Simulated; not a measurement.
BP (I-4m2), the program with PBE with spin-orbit coupling, rigid bands: Condition of this run: uniaxial stress along [001] of 12 GPa (compression positive) (the target of the relaxation). band gap 0.47 eV, N_c = 1.33e19 cm⁻³ and N_v = 4.12e18 cm⁻³ at 300 K, conductivity masses along x (a = (0.00, 2.28, 2.17) Å; b = (2.28, 0.00, 2.17) Å; c = (2.28, 2.28, 0.00) Å) of 0.239 mₑ (electrons) and 0.263 mₑ (holes). Take k_BT = 0.02585 eV.

### Question
What built-in voltage has an abrupt junction with N_A = 1e16 and N_D = 1e17 cm⁻³, all dopants ionised?

### Answer
V_bi = E_g/e − (k_BT/e) ln(N_c N_v/(N_A N_D)) = 0.47 − 0.02585 × 10.91 = 0.19 V. It follows the computed gap one for one.

### Question
What thermal injection velocity √(2k_BT/πm) limits a ballistic channel along the direction named?

### Answer
1.10e7 cm/s for electrons and 1.05e7 cm/s for holes, a ratio of √(m_h/m_e) = 1.05, for dilute carriers.

### Question
A film of it is 8 nm thick, with its normal along the direction named. Estimate the confinement energies in an infinite well.

### Answer
ħ²π²/(2m t²) = 0.376 eV·nm²/(m/mₑ × t²) gives 24.6 meV for electrons and 22.3 meV for holes, so the gap would widen to about 0.52 eV. Finite barriers and nonparabolic bands lower this, and with several valleys or bands the heaviest mass along the normal sets the lowest level, not this average.

Rigid, parabolic bands with the computed gap; masses take one relaxation time for all states. Geometry: cell and atoms relaxed with PBEsol.
